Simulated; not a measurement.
**NiO: element substitutions**

Take NiO in the rock salt structure (space group Fm-3m, No. 225; a = 4.2173 Å; ferromagnetic) as the base.

Each row replaces one element on all its sites; cell and atoms are relaxed.

All numbers come from PBE/PAW, spin-orbit coupling left out, earlier PAW set.

```csv
variant,magnetic state,lattice parameter a,largest site moment
base,ferromagnetic,4.217 Å,1.46 μB
O → C,non-magnetic,4.068 Å,0.00 μB
Ni → H,ferromagnetic,3.481 Å,0.91 μB
Ni → Fe,ferromagnetic,4.310 Å,3.45 μB
```

Whether these cells are dynamically stable was not tested. As relaxed here, NiC and HO are hypothetical phases, not in the database extracts checked. Starting moments died away, wholly or in part, for O → C; another magnetic solution may exist. No Hubbard U is applied and the magnetic state is the run's own (NiO ferromagnetic; FeO ferromagnetic); other magnetic orders, which need larger cells, were not tried and can change the gap. Spin-polarised in the final run: base, HO and FeO; the other runs are not. In its common phase, real NiO is an antiferromagnetic insulator at low temperature. In its common phase, real FeO is an antiferromagnetic insulator at low temperature.
